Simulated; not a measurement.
A 109-atom cell of H interstitial in fcc Al, charge 0, off equilibrium (a step of a relaxation). Method: PBE, PAW (plane waves to 420 eV). 4×4×4 shifted k-points, no spin polarisation. The relaxation began from host sites. No random moves were made, so the site's symmetry is held. Other starts of this defect can end lower.

```
109
Lattice="12.126 0.000 0.000 0.000 12.126 0.000 0.000 0.000 12.126" Properties=species:S:1:pos:R:3 pbc="T T T"
Al     0.000     0.000     0.000
Al     0.000     2.021     2.021
Al     2.021     0.000     2.021
Al     2.021     2.021     0.000
Al     0.000     0.000     4.042
Al     0.000     2.021     6.063
Al     2.021     0.000     6.063
Al     2.021     2.021     4.042
Al     0.000     0.000     8.084
Al     0.000     2.021    10.105
Al     2.021     0.000    10.105
Al     2.021     2.021     8.084
Al     0.000     4.042     0.000
Al     0.000     6.063     2.021
Al     2.021     4.042     2.021
Al     2.021     6.063     0.000
Al     0.000     4.042     4.042
Al     0.000     6.063     6.063
Al     2.021     4.042     6.063
Al     2.021     6.063     4.042
Al     0.000     4.042     8.084
Al     0.000     6.063    10.105
Al     2.021     4.042    10.105
Al     2.021     6.063     8.084
Al     0.000     8.084     0.000
Al     0.000    10.105     2.021
Al     2.021     8.084     2.021
Al     2.021    10.105     0.000
Al     0.000     8.084     4.042
Al     0.000    10.105     6.063
Al     2.021     8.084     6.063
Al     2.021    10.105     4.042
Al     0.000     8.084     8.084
Al     0.000    10.105    10.105
Al     2.021     8.084    10.105
Al     2.021    10.105     8.084
Al     4.042     0.000     0.000
Al     4.042     2.021     2.021
Al     6.063     0.000     2.021
Al     6.063     2.021     0.000
Al     4.042     0.000     4.042
Al     4.042     2.021     6.063
Al     6.063     0.000     6.063
Al     6.063     2.021     4.042
Al     4.042     0.000     8.084
Al     4.042     2.021    10.105
Al     6.063     0.000    10.105
Al     6.063     2.021     8.084
Al     4.042     4.042     0.000
Al     4.042     6.063     2.021
Al     6.063     4.042     2.021
Al     6.063     6.063     0.000
Al     4.042     4.042     4.042
Al     4.042     6.063     6.063
Al     6.063     4.042     6.063
Al     6.063     6.063     4.042
Al     4.042     4.042     8.084
Al     4.042     6.063    10.105
Al     6.063     4.042    10.105
Al     6.063     6.063     8.084
Al     4.042     8.084     0.000
Al     4.042    10.105     2.021
Al     6.063     8.084     2.021
Al     6.063    10.105     0.000
Al     4.042     8.084     4.042
Al     4.042    10.105     6.063
Al     6.063     8.084     6.063
Al     6.063    10.105     4.042
Al     4.042     8.084     8.084
Al     4.042    10.105    10.105
Al     6.063     8.084    10.105
Al     6.063    10.105     8.084
Al     8.084     0.000     0.000
Al     8.084     2.021     2.021
Al    10.105     0.000     2.021
Al    10.105     2.021     0.000
Al     8.084     0.000     4.042
Al     8.084     2.021     6.063
Al    10.105     0.000     6.063
Al    10.105     2.021     4.042
Al     8.084     0.000     8.084
Al     8.084     2.021    10.105
Al    10.105     0.000    10.105
Al    10.105     2.021     8.084
Al     8.084     4.042     0.000
Al     8.084     6.063     2.021
Al    10.105     4.042     2.021
Al    10.105     6.063     0.000
Al     8.084     4.042     4.042
Al     8.084     6.063     6.063
Al    10.105     4.042     6.063
Al    10.105     6.063     4.042
Al     8.084     4.042     8.084
Al     8.084     6.063    10.105
Al    10.105     4.042    10.105
Al    10.105     6.063     8.084
Al     8.084     8.084     0.000
Al     8.084    10.105     2.021
Al    10.105     8.084     2.021
Al    10.105    10.105     0.000
Al     8.084     8.084     4.042
Al     8.084    10.105     6.063
Al    10.105     8.084     6.063
Al    10.105    10.105     4.042
Al     8.084     8.084     8.084
Al     8.084    10.105    10.105
Al    10.105     8.084    10.105
Al    10.105    10.105     8.084
H      0.000     0.000     2.021
```

Task: Which atoms (counted from 1) feel the largest forces, and how much energy is released by the end of this relaxation?

Result: 
```tsv
atom	Fx	Fy	Fz	size (eV/Å)
Al1	0.00	0.00	-0.29	0.29
Al2	0.00	0.29	0.00	0.29
Al3	0.29	0.00	0.00	0.29
Al5	0.00	0.00	0.29	0.29
Al26	0.00	-0.29	0.00	0.29
Al75	-0.29	0.00	0.00	0.29
```
Relaxation lowers the energy by 0.037 eV.
